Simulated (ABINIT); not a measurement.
Worked example: self-consistent single point of CuZn (P1, 2 atoms in the cell) in ABINIT.

Level of theory: PBE, PAW (JTH v2.0 PBE PAW) (plane waves; ABINIT).

The change in words: atoms moved at random. Reference geometry:
```xyz
2
Lattice="2.9928 0.0000 0.0000 0.0000 2.9928 0.0000 0.0000 0.0000 2.9928" Properties=species:S:1:pos:R:3 pbc="T T T"
Zn     1.4964     1.4964     1.4964
Cu     0.0000     0.0000     0.0000
```

Reference input (self-consistent single point, DFT, PBE, plane waves, PAW (JTH v2.0 PBE PAW)): pseudos = [Zn.GGA_PBE-JTH.xml, Cu.GGA_PBE-JTH.xml]; ecut = 30 Ha; pawecutdg = 60 Ha; pawxcdev = 0; occopt = 7; tsmear = 0.272 eV; ngkpt = 7 7 7; nshiftk = 1; shiftk = 0 0 0; potentials = JTH v2.0 PBE PAW; nband = 22; kptopt = 1. This run's input differs from it in these lines:

```diff
@@ -13,4 +13,4 @@
 xred
-         0.5000000000    0.5000000000    0.5000000000
-         0.0000000000    0.0000000000    0.0000000000
+         0.5090480000    0.4970210000    0.4982660000
+         0.9909520000    0.0029790000    0.0017340000
 ecut 30
```

Output (repeated stretches shortened):

```
--- !BeginCycle
solver: {iscf: 17, nstep: 80, nline: 4, wfoptalg: 10, }
tolerances: {tolvrs: 1.00E-10, }
...

     iter   Etot(hartree)      deltaE(h)  residm     nres2
 ETOT  1  -253.93415625303    -2.539E+02 5.942E+01 9.125E+01
 ETOT  2  -265.39921342992    -1.147E+01 4.120E+00 1.478E+03
 ETOT  3  -262.73868899810     2.661E+00 1.121E+00 1.839E+02
 ETOT  4  -262.17909995300     5.596E-01 1.627E+00 1.907E+01
 ETOT  5  -262.31405532712    -1.350E-01 6.087E-01 7.090E+00
   [... 20 lines left out ...]
 ETOT 26  -262.28274166006    -1.561E-10 1.366E-05 2.136E-09
 ETOT 27  -262.28274166007    -9.834E-12 1.431E-05 9.453E-10
 ETOT 28  -262.28274166007     1.137E-12 1.272E-05 3.284E-10
 ETOT 29  -262.28274166007    -3.411E-13 1.347E-05 8.549E-12
 At SCF step   29       nres2   =  8.55E-12 < tolvrs=  1.00E-10 =>converged.

 Cartesian components of stress tensor (hartree/bohr^3)
  sigma(1 1)=  1.23809925E-04  sigma(3 2)= -5.69942950E-07
  sigma(2 2)=  1.17253297E-04  sigma(3 1)=  1.94495305E-06
  sigma(3 3)=  1.16329376E-04  sigma(2 1)=  3.38840039E-06

 ----iterations are completed or convergence reached----

 reduced coordinates (array xred) for    2 atoms
       0.509048000000      0.497021000000      0.498266000000
       0.990952000000      0.002979000000      0.001734000000
 cartesian forces (eV/Angstrom) at end:
    1     -0.19792325218155     0.06628673104981     0.03919470590206
    2      0.19792325218155    -0.06628673104981    -0.03919470590206
 frms,max,avg= 1.2261562E-01 1.9792325E-01  -2.593E-03  2.278E-04 -2.879E-04 e/A
   [... lines left out ...]
 Fermi (or HOMO) energy (eV) =   9.19343   Average Vxc (eV)= -11.26481
   [... lines left out ...]
'-kT*entropy'       : -5.56299131260808E-04
total_energy        : -2.62282739893667E+02
total_energy_eV     : -7.13707631509910E+03
...

-Cartesian components of stress tensor (GPa)         [Pressure= -3.5050E+00 GPa]
- sigma(1 1)=  3.64261313E+00  sigma(3 2)= -1.67682977E-02
- sigma(2 2)=  3.44971052E+00  sigma(3 1)=  5.72224847E-02
- sigma(3 3)=  3.42252783E+00  sigma(2 1)=  9.96901646E-02

 Calculation completed.
```

The run converged in 29 iterations. Against the reference run the free energy rises by 3.1 meV/atom, the pressure goes from -3.67 to -3.50 GPa and the largest force goes from 0.000 to 0.212 eV/Å.

The starting cell has typed, rounded lattice constants, without a prior relaxation at this level. Its lattice was rescaled by a random factor within 2.5 % of one. For this run, on top of that: atoms moved at random. Spin polarisation is off. With a pressure of about -4 GPa the cell is away from its equilibrium volume at this level.

Cost on one core of a shared machine: roughly 5 min.
